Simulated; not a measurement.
Al2CdS4, response to strain

Start from Al2CdS4 (space group I-4, No. 82; a = 5.5213 Å, c = 10.1538 Å). Axes: x, y, z lie along a, b, c of the conventional cell.

Strains are applied to the cell and any free atomic positions relax.

The values are results of PBEsol, without spin-orbit coupling, not measurements.

Notes on the quantities. pressure: mean of the normal stresses, compression positive.

| variant | pressure | smallest direct gap | volume per atom | electron mass | band gap |
|---|---|---|---|---|---|
| base | 0.00 GPa | 2.87 eV | 22.11 Å³ | 0.36 mₑ along c, 0.23 mₑ across (at Γ) | 2.82 eV |
| uniaxial strain ε_xx = +0.75 % | -0.29 GPa | 2.84 eV | 22.28 Å³ | 0.35 mₑ along z, 0.23 mₑ across (at Γ) | 2.78 eV |
| uniaxial strain ε_xx = +1.50 % | -0.58 GPa | 2.80 eV | 22.44 Å³ | 0.34 mₑ along z, 0.23 mₑ across (at Γ) | 2.73 eV |
| uniaxial strain ε_xx = +2.25 % | -0.86 GPa | 2.76 eV | 22.61 Å³ | 0.33 mₑ along z, 0.23 mₑ across (at Γ) | 2.68 eV |
| uniaxial strain ε_xx = +3.00 % | -1.13 GPa | 2.72 eV | 22.77 Å³ | 0.32 mₑ along z, 0.23 mₑ across (at Γ) | 2.64 eV |

Effective masses come from finite differences of ±0.01 Å⁻¹. Stability against distortions was not tested.
